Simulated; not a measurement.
## KTaO3: uniaxial strain ε_zz = +5.92 %

Consider KTaO$_{3}$ in the cubic perovskite structure (space group Pm-3m, No. 221; a = 3.989 Å). Axes: x, y, z lie along the cube axes.

One thing is altered: uniaxial strain ε_zz = +5.92 %, all other strain components held at zero; the atoms stay on their centrosymmetric sites, where the forces vanish by symmetry. A polar shift of Ta against O along z, which such stretching favours in this incipient ferroelectric, was not tried; it could lower the energy and change the gap.

Computed with r2SCAN, without spin-orbit coupling, earlier PAW set. Γ-centred 8×8×8 mesh, Fermi–Dirac width 0.05 eV.

```tsv
quantity	base	changed	shift
space group	Pm-3m (No. 221)	P4/mmm (No. 123)	–
shortest interatomic distance	1.995 Å	1.995 Å	0.000 Å
energy relative to the base (free energy F)	0 meV/atom	+52 meV/atom	+52 meV/atom
pressure (mean of the normal stresses, compression positive)	0.01 GPa	-9.54 GPa	-9.55 GPa
band gap	2.64 eV	2.40 eV	-0.24 eV
gap character	–	indirect, A → Γ	–
smallest direct gap	3.30 eV	2.99 eV	-0.31 eV
stress (xx, yy, zz, yz, xz, xy; compression positive)	–	(-4.25, -4.25, -20.11, 0.00, 0.00, 0.00) GPa	–
```

Final structure:

```xyz
5
Lattice="3.9893 0.0000 0.0000 0.0000 3.9893 0.0000 0.0000 0.0000 4.2254" Properties=species:S:1:pos:R:3 pbc="T T T"
K      0.0000     0.0000     0.0000
Ta     1.9946     1.9946     2.1127
O      0.0000     1.9946     2.1127
O      1.9946     1.9946     0.0000
O      1.9946     0.0000     2.1127
```

Spin-orbit coupling, missing from the scalar runs, can matter with Ta. Whether these cells are dynamically stable was not tested. k-point labels follow each cell's own Brillouin zone.
